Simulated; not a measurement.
SiC under load (space group P6_3mc), the program with PBEsol with spin-orbit coupling, rigid bands. Condition of this run: hydrostatic pressure -2 GPa (the target of the relaxation). Band gap 2.14 eV, N_c = 1.09e19 cm⁻³ and N_v = 6.39e19 cm⁻³ at 300 K, conductivity masses along z (a = (3.09, 0.00, 0.00) Å; b = (-1.54, 2.67, 0.00) Å; c = (0.00, 0.00, 5.06) Å) of 0.265 mₑ (electrons) and 1.48 mₑ (holes). Take k_BT = 0.02585 eV.

Problem. What built-in voltage has an abrupt junction with N_A = 1e16 and N_D = 1e17 cm⁻³, all dopants ionised?

Solution. V_bi = E_g/e − (k_BT/e) ln(N_c N_v/(N_A N_D)) = 2.14 − 0.02585 × 13.45 = 1.79 V, for the computed gap.

Problem. A film of it is 2 nm thick, with its normal along the direction named. Estimate the confinement energies in an infinite well.

Solution. ħ²π²/(2m t²) = 0.376 eV·nm²/(m/mₑ × t²) gives 355 meV for electrons and 63.5 meV for holes, so the gap would widen to about 2.56 eV. Finite barriers and nonparabolic bands lower this, and with several valleys or bands the heaviest mass along the normal sets the lowest level, not this average.

Problem. What thermal injection velocity √(2k_BT/πm) limits a ballistic channel along the direction named?

Solution. 1.05e7 cm/s for electrons and 4.42e6 cm/s for holes, a ratio of √(m_h/m_e) = 2.36, for dilute carriers.

Rigid bands with the computed gap; masses take one relaxation time for all states.
